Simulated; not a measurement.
## A computed series for AlN: pressure series

Consider AlN in the rock salt structure (space group Fm-3m, No. 225; a = 4.071 Å; a model cell, its experimental status unchecked).

Cell and atoms are relaxed at each pressure.

Method: PBE (PAW; 420 eV plane waves; scalar-relativistic without spin-orbit coupling).

Candidates:
(a) pressure 0.7 GPa
(b) pressure 10 GPa
(c) pressure 1.5 GPa
(d) pressure 5 GPa

Before the change:

- Band gap = 4.44 eV

**Question.** Order them by band gap, highest first.

**Answer.** (b) pressure 10 GPa (4.79 eV), (d) pressure 5 GPa (4.62 eV), (c) pressure 1.5 GPa (4.49 eV), (a) pressure 0.7 GPa (4.46 eV)

Load acts through the strain it causes; cell and atoms are relaxed under it. Whether these cells are dynamically stable was not tested. Competing high-pressure phases were not computed. The base started in Pnma and relaxed to Fm-3m at this level. This is not the structure that AlN has at room temperature and ambient pressure.
